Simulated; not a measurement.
CsCl-type FeAl, treated with rVV10 (plane waves, PAW).

Settings: plane-wave cutoff 520 eV, 18×18×18 k mesh, Fermi–Dirac smearing 0.05 eV, no spin polarisation, scalar-relativistic PAW data made under PBE.

A third-order Birch–Murnaghan fit to the energies gives V0 = 11.878 Å³/atom, B0 = 180 GPa, B′ = 4.2.

```
V (Å³/atom)  P (GPa)
-----------  -------
11.165           ___
11.402          8.02
11.640           ___
11.877          0.00
12.115           ___
12.352         -6.51
12.590         -9.29
```

### Question
Estimate the withheld pressures from this fit; the answers are the runs' own values.

### Answer

- 11.165, P (GPa): 12.71
- 11.640, P (GPa): 3.80
- 12.115, P (GPa): -3.42

The formula P = (3/2) B0 (x^(7/3) − x^(5/3)) [1 + (3/4)(B′ − 4)(x^(2/3) − 1)] with x = V0/V meets the computed pressures within 0.03 GPa when these rounded values are put in.

Measured, for comparison: bulk modulus 152 GPa (room temperature, no zero-point or thermal correction; as tabulated in Yamada et al. (2019), arXiv:1910.09660); equilibrium volume per atom 12.32 Å³/atom (room temperature, no zero-point or thermal correction; as tabulated in Liu et al. (2023), doi:10.1107/s2414314623010659). Computed (rounded) less measured: bulk modulus +18 %, equilibrium volume per atom -3.6 %.

Static lattice: no zero-point or thermal effects.

The program is a code for electronic structure.
